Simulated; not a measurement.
Time series of an NVE run of In (body-centred tetragonal), cell In36, with the crystal as the starting point, held near 7 GPa [in the run: it stayed crystalline; density 7.85 g/cm³, volume -7 % from the start crystal's; cell edges -6, -6, +6 % from the start crystal's; the 2×2×2 k-mesh of the run leaves a false gap of about 0.6 eV in this metal, which a 3×3×3 mesh closes, so the large change of the cell's shape may be an artefact of the mesh and isn't to be read as indium's response to pressure]. Method: PBE (plane waves, PAW). Free energies are counted from the first row's. On the run's last frame a denser k-mesh moved the forces by 0.051 eV/Å rms, the static pressure by 0.02 GPa and the free energy by 38 meV/atom, which is about how far such values are converged.

```
t (fs)  F − F0 (eV)  E_kin (eV)  P (GPa)
------  -----------  ----------  -------
0.0           0.000       1.468     7.06
72.0          0.123       1.346     7.11
144.0         0.014       1.455     7.05
216.0         0.088       1.381     7.05
288.0         0.104       1.365     7.04
360.0         0.165       1.304     7.07
432.0        -0.115       1.584     6.97
504.0         0.352       1.117     7.19
576.0         0.028       1.440     7.06
648.0         0.252       1.217     7.16
720.0         0.037       1.431     7.09
792.0         0.026       1.443     7.07
864.0         0.097       1.371     7.08
936.0         0.013       1.456     7.04
1008.0        0.012       1.457     7.05
1080.0        0.165       1.304     7.13
1152.0        0.020       1.448     7.07
1224.0        0.350       1.119     7.21
1296.0        0.003       1.465     7.06
1368.0        0.287       1.182     7.17
1440.0        0.227       1.242     7.13
1512.0        0.035       1.434     7.06
1584.0       -0.143       1.612     6.99
1656.0       -0.042       1.511     7.02
1728.0        0.111       1.358     7.11
1800.0        0.232       1.237     7.18
1872.0        0.101       1.368     7.11
1944.0        0.249       1.220     7.15
2016.0        0.007       1.462     7.04
2088.0        0.020       1.449     7.05
2160.0        0.010       1.459     7.04
2232.0        0.344       1.125     7.18
2304.0       -0.052       1.520     7.02
2376.0        0.213       1.256     7.12
2448.0       -0.024       1.492     7.02
2520.0        0.258       1.211     7.13
2592.0       -0.076       1.544     7.01
2664.0       -0.060       1.528     7.02
2736.0        0.316       1.153     7.14
2808.0        0.330       1.139     7.15
2880.0        0.025       1.444     7.04
2952.0        0.240       1.230     7.13
3024.0       -0.010       1.478     7.02
3096.0        0.073       1.395     7.06
3168.0        0.114       1.354     7.11
3240.0       -0.086       1.554     7.03
3312.0        0.337       1.132     7.22
3384.0       -0.077       1.545     7.00
3456.0        0.437       1.033     7.20
3528.0       -0.107       1.576     6.97
3600.0        0.136       1.333     7.06
3672.0        0.182       1.287     7.08
3744.0        0.273       1.196     7.11
3816.0        0.012       1.456     7.00
3888.0        0.082       1.387     7.04
3960.0        0.126       1.343     7.06
4032.0        0.027       1.441     7.03
4104.0        0.435       1.034     7.18
4176.0       -0.163       1.631     6.94
4248.0        0.239       1.230     7.10
4320.0       -0.062       1.531     7.00
4392.0        0.157       1.312     7.08
4464.0       -0.028       1.497     7.01
4536.0        0.179       1.290     7.10
4608.0        0.167       1.302     7.09
4680.0       -0.028       1.496     7.02
4752.0        0.208       1.260     7.11
4824.0        0.222       1.247     7.10
4896.0        0.194       1.275     7.10
4968.0        0.196       1.273     7.09
5040.0        0.164       1.305     7.09
5112.0       -0.085       1.553     7.01
5184.0        0.076       1.393     7.08
5256.0        0.085       1.384     7.07
```

### Question
Estimate the mean temperature and pressure of the run and judge its energy conservation.

### Answer
With 3N − 3 = 105 degrees of freedom, T = 2⟨E_kin⟩/((3N − 3)k_B) = 301 ± 1 K over all steps; mean pressure 7.08 ± 0.01 GPa; F + E_kin drifts by 0.00 meV/atom per ps, negligible against the kinetic energy of 38 meV/atom.
